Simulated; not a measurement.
An input (PBEsol/PAW, scalar-relativistic without spin-orbit coupling):

Input:
```yaml
crystal:
  lattice:
    - [5.239192251, 0, 0]
    - [0, 5.239192251, 0]
    - [2.6195961255, -2.6195961255, 3.6496485414]
  atoms:
    - { symbol: K, position: [0.75, 0.75, 0.5] }
    - { symbol: K, position: [0.25, 0.25, 0.5] }
    - { symbol: S, position: [0, 0, 0] }
basis: { ecutwfc: 420, ecutrho_ratio: 4, xc_grid: 2, fft_grid_basis: typed }
kpoints: { mp_grid: { grid: [8, 8, 8] } }
hamiltonian:
  xc: pbesol
  dispersion: none
  pseudopotentials: { kind: paw }
scf: { occupations: { method: fermi_dirac, width: 0.05 } }
relax: { f_tol: 0.005, max_steps: 50, cell: { stress_tol: 0.01, fix: [a, b, gamma] } }
output: { forces: true, stress: true }
checkpoint: { write: state.ck, write_every: 1000 }
```

Problem. Which symmetry and how many k-points will the program report, and about how many plane waves at Γ?

Solution. Space group I4/mmm (ITA 139) with 16 operations, k-points 59 of 512, and 1965 plane waves at Γ.

Problem. And the final pressure?

Solution. -0.26 GPa (compression positive).

The cells carry an imposed strain or load. No phonon test of stability was made. The cell was made from K2S in the anti-fluorite structure (space group Fm-3m, No. 225) by this change: biaxial strain +1.00 %, plane normal [001], relaxed out of plane.
